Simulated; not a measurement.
Consider PbS in the rock salt structure (space group Fm-3m, No. 225; a = 6.0092 Å).

(Cell as relaxed with PBE.)

Levels (PAW): PBE (420 eV, scalar-relativistic without spin-orbit coupling); PBEsol (420 eV, no spin-orbit coupling).

Each level relaxes its own structure.

```json
[
 {"quantity": "volume per atom", "PBE": "27.12 Å³", "PBEsol": "?"},
 {"quantity": "lattice parameter a", "PBE": "6.009 Å", "PBEsol": "?"}
]
```

Q: Given the PBE results, estimate those of PBEsol.

A: 
- volume per atom, PBEsol: 25.71 Å³
- lattice parameter a, PBEsol: 5.903 Å

PBE's volume per atom lies 1.416 Å³ above PBEsol's (5.5 %); PBE's lattice parameter a lies 0.106 Å above PBEsol's (1.8 %). Neither level is exact; PBEsol is the comparison here, not a measurement.

No phonon test of stability was made. The base started in P3_121 and relaxed to Fm-3m at this level.
